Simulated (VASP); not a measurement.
Na2S: stress against strain

Na2S (antifluorite, Fm-3m, 23.406 Å³/atom and stress up to 0.22 GPa in the relaxed cell, cube axes along x, y and z) under a strain ε along a cube axis (axis z), the other axes held. PBE in VASP (plane waves, PAW), 480 eV, 8×8×8 Γ-centred mesh, Gaussian smearing 0.05 eV; ions are relaxed, or left where forces stay under 0.02 eV/Å, within the symmetry of each cell. Stress is positive for a compressed cell.

Here s stands for strain and y for stress zz.

| strain (%) | stress zz (GPa) |
|---|---|
| -3.00 | ? |
| -1.50 | 1.06 |
| -1.00 | 0.78 |
| -0.50 | 0.50 |
| 0.00 | 0.22 |
| 0.50 | -0.05 |
| 1.00 | -0.32 |
| 1.50 | -0.59 |

Fit y against s with a straight line, and predict the withheld value at s = -3.00.

Means: s 0, y 0.229. About the means, the sum of products is -3.8500 and the sum of squares of s is 7.0000; the slope is their ratio. Least squares gives y = 0.229 - 0.5500·s. Residuals (row less fit): 0.006, 0.001, -0.004, -0.009, -0.004, 0.001, 0.006; standard error 0.006 (degrees of freedom: 5). The slope gives the elastic constant C11 = 55.0 ± 0.2 GPa (± standard error of the fit, which holds the terms cut off). At the withheld row, y = 0.229 - 0.5500 × (-3.0) = 1.879 GPa. The calculation gives 1.94 GPa, 0.061 GPa above the prediction (2.4 % of the range of y in the table). The row lies outside the fitted rows, so this is an extrapolation. From the scatter of the fitted rows alone, a prediction at this place has a standard error of 0.010 GPa, so the miss is 6.1 times that.

A polynomial of degree 2 through the 12 other runs of the series gives 1.94 there, so most of the miss is curvature that the fit leaves out. Rows are the converged runs of the series near zero and its far end, less any whose ions stayed unrelaxed beside relaxed ones; series whose fitted rows scatter by over a few per cent of the range, as at a crossing or softening among them, aren't shown in this form. Most that stay on the fit to the last digits aren't either.
